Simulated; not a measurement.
# A computed series for Pt: response to strain

Consider Pt in the fcc (Cu type) structure (space group Fm-3m, No. 225; a = 3.942 Å; relaxed with 0.1 eV smearing). Axes: x, y, z lie along the cube axes.

Strains are applied to the cell and any free atomic positions relax; under biaxial strain the out-of-plane vector relaxes too.

Computed with r2SCAN/PAW, without spin-orbit coupling.

Candidates:
(a) biaxial strain +1.50 %, plane normal [001], relaxed out of plane
(b) biaxial strain +3.00 %, plane normal [001], relaxed out of plane
(c) biaxial strain +0.50 %, plane normal [001], relaxed out of plane

Notes on the quantities. in-plane stress: mean in-plane stress (compression positive).

**Question.** Order them by in-plane stress, lowest first.

**Answer.** (b) biaxial strain +3.00 %, plane normal [001], relaxed out of plane (-4.6 GPa), (a) biaxial strain +1.50 %, plane normal [001], relaxed out of plane (-2.8 GPa), (c) biaxial strain +0.50 %, plane normal [001], relaxed out of plane (-1.1 GPa)

Stability against distortions was not tested. All final runs are without spin polarisation.
